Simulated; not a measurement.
Starting structure for F on graphene, one in a 1x1 cell, started at the site 'top C'.

```
CELL_PARAMETERS angstrom
      2.46649     0.00000     0.00000
     -1.23324     2.13604     0.00000
      0.00000     0.00000    19.00000
ATOMIC_POSITIONS crystal
  C  0.33333 0.66667 0.50000
  C  0.66667 0.33333 0.50000
  F  0.33333 0.66667 0.57158
```

The numbers are results of PBE (plane waves to 420 eV, PAW), not measurements.

Model: 3-atom slab, 12x12x1 mesh, Fermi-Dirac 0.05 eV, dipole correction, 1 atoms held, the rest relaxed; start symmetry kept, larger cells not searched; spin-polarised, no spin-orbit, no U, no dispersion correction. Held atoms (counted from 1): 1.

Which atoms move most when this structure relaxes, how far, and what energy is gained?

the energy falls by 1.83 eV. The run ends with a moment of 0.5 μB a cell. At the end it is bonded to C. In PBE it is, or lies within 0.03 eV of, the lowest of the starts that converged. Moves over a fifth of the largest (Å, atoms counted from 1):

```csv
atom,Δx,Δy,Δz
C2,0.00,0.00,-0.32
F3,0.00,0.00,0.12
```

Path of the relaxation:

| step | E − E_final (eV) | largest force component (eV/Å) |
|---|---|---|
| 1 | 1.827 | 9.793 |
| 2 | 0.393 | 3.874 |
| 3 | 0.003 | 0.312 |
| 4 | 0.002 | 0.163 |
| 5 | 0.000 | 0.015 |
| 6 | 0.000 | 0.015 |
